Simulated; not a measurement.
The reference is SnS₂ in the CdI2 type structure (space group P-3m1, No. 164; a = 3.6261 Å, c = 5.5729 Å; layered, stacked along the Cartesian z axis).

Modification: a free-standing slab of 2 layers (6 atoms, 3 a layer) is cut normal to the stacking axis, with 15 Å of vacuum and the in-plane cell relaxed.

Levels (PAW): PBEsol-D3(BJ) (420 eV, scalar-relativistic without spin-orbit coupling); r2SCAN (500 eV, no spin-orbit coupling); HSE06 (420 eV, scalar-relativistic without spin-orbit coupling).

One geometry, relaxed with PBEsol-D3(BJ), under each level:

```json
[
 {"level": "PBEsol-D3(BJ)", "band gap": "1.44 eV", "lowest conduction level above the VBM at special points": "M 1.44 eV; K 2.14 eV; Γ 2.23 eV"},
 {"level": "r2SCAN", "band gap": "1.85 eV", "lowest conduction level above the VBM at special points": "M 1.85 eV; K 2.54 eV; Γ 2.80 eV"},
 {"level": "HSE06", "band gap": "2.38 eV", "lowest conduction level above the VBM at special points": "M 2.38 eV; K 3.13 eV; Γ 3.27 eV"}
]
```

Single points use the geometry relaxed with PBEsol-D3(BJ). HSE06 gaps are upper bounds (no full band path). No phonon test of stability was made.
